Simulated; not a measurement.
Start from SnSe$_{2}$ in the CdI2 type structure (space group P-3m1, No. 164; a = 3.7936 Å, c = 5.7438 Å; layered, stacked along the Cartesian z axis).

The values are results of PBEsol-D3(BJ) (PAW; 420 eV plane waves; no spin-orbit coupling), not measurements.

For the base:

The band gap is zero and the shortest interatomic distance comes out as 2.704 Å.

The change: the layers are restacked (one layer a cell, next layer shifted by a/√3 the other way, start R-3m; a/√3 is a third of the long diagonal of a hexagonal layer's cell, and shifts in brackets are in units of the in-plane vectors) and relaxed.

Starting cell:

```yaml
crystal:
  lattice:
    - [-3.79365, 0.00000, 0.00000]
    - [-1.89682, -3.28539, 0.00000]
    - [-1.89682, -1.09513, 5.74380]
  atoms:
    - { symbol: Se, position: [0.33333, 0.33333, 0.00000] }
    - { symbol: Sn, position: [0.90799, 0.90799, 0.27602] }
    - { symbol: Se, position: [0.48265, 0.48265, 0.55205] }
```

**Question.** What happens to the gap character?

**Answer.** The gap character (in this cell's own zone, which can be folded) is indirect, k = (0.100, 0.200, 0.200) in the run's primitive reciprocal basis → k = (0.200, 0.200, -0.300) in the run's primitive reciprocal basis.

**Question.** Estimate the effect on the band gap.

**Answer.** The band gap becomes 0.54 eV (base: zero).

**Question.** Predict the new gap between layers.

**Answer.** The gap between layers amounts to 3.42 Å.

**Question.** What does the calculation give for the shortest interatomic distance after the change?

**Answer.** The shortest interatomic distance falls by 0.009 Å (2.704 Å → 2.695 Å).

The restacked cell is a hypothetical stacking, higher in energy than the base: Se atoms sit directly above Se atoms across the gap between layers, and symmetry kept the layers from sliding off it. Stability against distortions was not tested. The final runs are not spin-polarised. Gaps under 0.05 eV, about the width of the smearing, are given as zero. The zero or small gap of SnSe2 can change with the level of theory. k-point labels follow each cell's own Brillouin zone.
